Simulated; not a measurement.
# What x(Ga) = 0.667, 6 atoms, Imm2 does to BN

Consider BN in the zinc blende structure (space group F-43m, No. 216; a = 3.606 Å).

The other end (x = 1) is GaN in the zinc blende structure (space group F-43m, No. 216): 11.38 Å³/atom, gap 1.70 eV; this end may not be an ambient phase.

Modification: a fraction x = 0.667 of the B sites is given to Ga, ordered in a cell of 6 atoms (starting symmetry Imm2) and fully relaxed.

Calculations: PBEsol/PAW, without spin-orbit coupling. Γ-centred 13×13×13 mesh, Fermi–Dirac width 0.05 eV, for the changed cell.

```tsv
quantity	base	changed	shift
volume per atom	5.86 Å³	9.30 Å³	+3.44 Å³
density	3.52 g/cm³	5.72 g/cm³	+2.208 g/cm³
shortest interatomic distance	1.561 Å	1.551 Å	-0.0107 Å
band gap	4.30 eV	2.70 eV	-1.60 eV
gap character (in this cell's own zone, which can be folded)	–	direct at Γ	–
electron mass	0.89 mₑ along k, 0.29 mₑ across (at X)	0.27 mₑ along a, 0.30 mₑ along b, 0.29 mₑ along c (at Γ)	–
hole mass	–	0.19 mₑ along a, 2.4 mₑ along b, 0.71 mₑ along c (at Γ)	–
valence-band top at Γ (three highest levels, from the VBM)	0.00, 0.00, 0.00 eV	0.00, -0.49, -0.61 eV	–
mixing energy	–	+195 meV/atom	–
deviation of the volume from the linear (Vegard-type) interpolation	–	-2.5 %	–
bowing parameter b of this ordering, from Eg = [1−x] Eg[0] + x Eg[1] − b x [1−x]	–	-0.6 eV	–
mean first-shell distances	–	B–N 1.635 Å (end compound 1.561 Å), Ga–N 1.928 Å (end compound 1.948 Å)	–
```

Final structure:

```
Ga2BN3
1.0
   -1.47270     4.43726     2.13380
    1.47270    -4.43726     2.13380
    1.47270     4.43726    -2.13380
N B Ga
3 1 2
Direct
  0.80634   0.30634   0.50000
  0.06846   0.21428   0.85418
  0.36010   0.21428   0.14582
  0.01412   0.01412   0.00000
  0.33868   0.00049   0.33819
  0.66230   0.00049   0.66181
```

These are small ordered cells, not random alloys; other orderings at the same x differ. Effective masses come from finite differences of ±0.01 Å⁻¹. Along k means along the line from Γ to the band edge. No phonon test of stability was made. This is not the structure that GaN has at room temperature and ambient pressure. k-point labels follow each cell's own Brillouin zone.
